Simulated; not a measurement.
## Mg: 2 layers

Start from Mg in the hcp (Mg type) structure (space group P6_3/mmc, No. 194; a = 3.1862 Å, c = 5.2235 Å). Axes: x lies along a and z along c of the hexagonal cell.

Perturbation: a free-standing slab of 2 layers (2 atoms, 1 a layer) is cut normal to the z axis, with 15 Å of vacuum and the in-plane cell held at bulk.

All numbers come from PBE (plane waves to 420 eV, PAW, no SOC), earlier PAW set. k-mesh 17×17×1 (Γ-centred); smearing 0.05 eV (Fermi–Dirac), for the changed cell.

- Layer's space group (with vacuum): P-3m1 (No. 164)
- Shortest interatomic distance: 318.6 pm (base 318.6 pm)
- Band gap: zero (base zero)
- Excess energy per area of both faces (slab less bulk energy over the cell's area: twice a surface energy): 1.16 J/m² (uncertain by up to 0.04 J/m²)

Final structure:

```
Mg
1.0
    3.18616     0.00000     0.00000
    1.59308     2.75930     0.00000
    0.00000     0.00000    17.61175
Mg
2
Direct
  0.66667   0.66667   0.42509
  0.33333   0.33333   0.57491
```

The excess energy carries the mismatch between the slab's and the bulk's meshes. Stability against distortions was not tested.

The program is a first-principles code.
